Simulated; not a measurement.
**SnSe, pressure series**

The parent structure is SnSe in the GeS type structure (space group Pnma, No. 62; a = 11.492 Å, b = 4.169 Å, c = 4.385 Å; layered, stacked along the Cartesian x axis).

Cell and atoms are relaxed at each pressure.

All numbers come from PBE-D3(BJ)/PAW, no SOC, earlier PAW set.

Q: Only one of these has no band gap. Which?
(A) pressure 1.8 GPa
(B) pressure 4.2 GPa
(C) pressure 60 GPa

A: C, pressure 60 GPa. Computed: pressure 4.2 GPa: 0.08 eV; pressure 1.8 GPa: 0.35 eV; pressure 60 GPa: zero

The mesh was chosen for an insulator and is coarse for the gapless case. Load acts through the strain it causes; cell and atoms are relaxed under it. Stability against distortions was not tested. Competing high-pressure phases were not computed. The final runs are not spin-polarised. Along this pressure series the structure jumps between pressure 4.2 GPa and pressure 9 GPa; cells beyond that are another form of it. The D3 term's C6 switches between coordination references near this geometry, which can add small steps to energies. The zero or small gap of SnSe under pressure 4.2 GPa can change with the level of theory.
